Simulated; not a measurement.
Re (P6_3/mmc) under hydrostatic pressure: logarithmic mean phonon energy by PBEsol, DFPT electron-phonon coupling, linearised Boltzmann equation (plane waves, PAW, scalar-relativistic). The unloaded cell, whose axes the loads refer to:

```
Re
1.0
    2.74906     0.00000     0.00000
   -1.37453     2.38075     0.00000
    0.00000     0.00000     4.44852
Re
2
Direct
  0.33333   0.66667   0.25000
  0.66667   0.33333   0.75000
```

```json
[
 {"hydrostatic pressure (GPa)": "-4", "volume per atom (Å³)": "14.71", "logarithmic mean phonon energy (meV)": "14.9"},
 {"hydrostatic pressure (GPa)": "0", "volume per atom (Å³)": "14.56", "logarithmic mean phonon energy (meV)": "?"},
 {"hydrostatic pressure (GPa)": "5", "volume per atom (Å³)": "14.38", "logarithmic mean phonon energy (meV)": "16.0"},
 {"hydrostatic pressure (GPa)": "15", "volume per atom (Å³)": "14.05", "logarithmic mean phonon energy (meV)": "17.0"}
]
```

**Question.** Fit a straight line to ln(logarithmic mean phonon energy) against the load over the rows given, and predict the row at 0 GPa.

**Answer.** The means are x̄ = 5.333 GPa and ȳ = 2.7691; Σ(x − x̄)(y − ȳ) = 1.251 and Σ(x − x̄)² = 180.7, so the slope is 0.692 % per GPa, and the rows given lie within 0.58 % of the line. At 0 GPa the line gives 15.4 meV; the calculation gives 15.4 meV, 0.22 % from it.

Metals; harmonic phonons. Halving the electron mesh moves these values by up to 2 %; q meshes are mostly untested. Spin-orbit coupling is left out. Stresses and pressures are the targets of the relaxation. The structure type is held at every load. Geometry: relaxed with this functional, without spin-orbit coupling.

Re is a heavy element, so spin-orbit coupling may change these values; its effect was not tested here.
